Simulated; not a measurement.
**SnS2: pressure series**

The parent structure is SnS₂ in the CdI2 type structure (space group P-3m1, No. 164; layered, stacked along the Cartesian z axis).

```
SnS2
1.0
    3.62603     0.00000     0.00000
   -1.81302     3.14024     0.00000
    0.00000     0.00000     5.57350
Sn S
1 2
Direct
  0.00000   0.00000   0.00000
  0.33333   0.66667   0.26443
  0.66667   0.33333   0.73557
```

Cell and atoms are relaxed at each pressure.

Calculations: DFT with PBEsol-D3(BJ), PAW potentials and a 420 eV plane-wave cutoff, no spin-orbit coupling.

```json
[
 {"change": "base", "band gap": "0.96 eV", "smallest direct gap": "1.58 eV", "gap character": "indirect, K–Γ (87 % along) → k = (0, 0.455, 1/3) in the run's primitive reciprocal basis"},
 {"change": "pressure −2 GPa", "band gap": "1.36 eV", "smallest direct gap": "…", "gap character": "indirect, k = (0.091, 0.091, 0) in the run's primitive reciprocal basis → k = (0, 0.455, 1/3) in the run's primitive reciprocal basis"},
 {"change": "pressure −1 GPa", "band gap": "1.10 eV", "smallest direct gap": "1.67 eV", "gap character": "indirect, K–Γ (87 % along) → k = (0, 0.455, 1/3) in the run's primitive reciprocal basis"},
 {"change": "pressure 0.3 GPa", "band gap": "0.93 eV", "smallest direct gap": "1.56 eV", "gap character": "indirect, K–Γ (87 % along) → k = (0, 0.455, 1/3) in the run's primitive reciprocal basis"},
 {"change": "pressure 0.7 GPa", "band gap": "0.89 eV", "smallest direct gap": "1.54 eV", "gap character": "indirect, K–Γ (87 % along) → k = (0, 0.455, 1/3) in the run's primitive reciprocal basis"},
 {"change": "pressure 1.5 GPa", "band gap": "…", "smallest direct gap": "1.51 eV", "gap character": "indirect, K–Γ (87 % along) → k = (0, 0.455, 1/3) in the run's primitive reciprocal basis"}
]
```

Task: Some entries are withheld; estimate them.

Result: 
- pressure −2 GPa, smallest direct gap: 1.82 eV
- pressure 1.5 GPa, band gap: 0.83 eV

Load acts through the strain it causes; cell and atoms are relaxed under it. No phonon test of stability was made.
